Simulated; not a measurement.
**Effect of pressure 10 GPa on AgBr**

Take AgBr in the rock salt structure (space group Fm-3m, No. 225; a = 5.784 Å) as the base.

Now apply this change: cell and atoms relaxed at a pressure of 10 GPa.

Method: DFT with r2SCAN, PAW potentials and a 500 eV plane-wave cutoff, without spin-orbit coupling. k-mesh 10×10×10 (Γ-centred); smearing 0.05 eV (Fermi–Dirac).

| quantity | base | changed | shift |
|---|---|---|---|
| volume per atom | 24.19 Å³ | 20.85 Å³ | -3.345 Å³ |
| density | 6.44 g/cm³ | 7.48 g/cm³ | +1.034 g/cm³ |
| lattice parameter a | 5.784 Å | 5.504 Å | -0.280 Å |
| shortest interatomic distance | 2.892 Å | 2.752 Å | -0.140 Å |
| enthalpy H = E + PV relative to the base's energy | – | +1.39 eV/atom | – |
| band gap | 1.29 eV | 1.35 eV | +0.053 eV |
| gap character | indirect, L → Γ | indirect, L → Γ | – |
| smallest direct gap | 3.20 eV | 3.83 eV | +0.63 eV |
| electron mass | 0.22 mₑ (at Γ) | 0.21 mₑ (at Γ) | – |
| valley order (the lowest conduction-band minima on the path, energy above the VBM, named in the base's zone) | Γ 1.29 eV; X along ⟨100⟩ 2.24 eV | Γ 1.35 eV; X along ⟨100⟩ 1.88 eV | – |

Load acts through the strain it causes; cell and atoms are relaxed under it. Effective masses come from finite differences of ±0.01 Å⁻¹. Whether these cells are dynamically stable was not tested. Competing high-pressure phases were not computed.
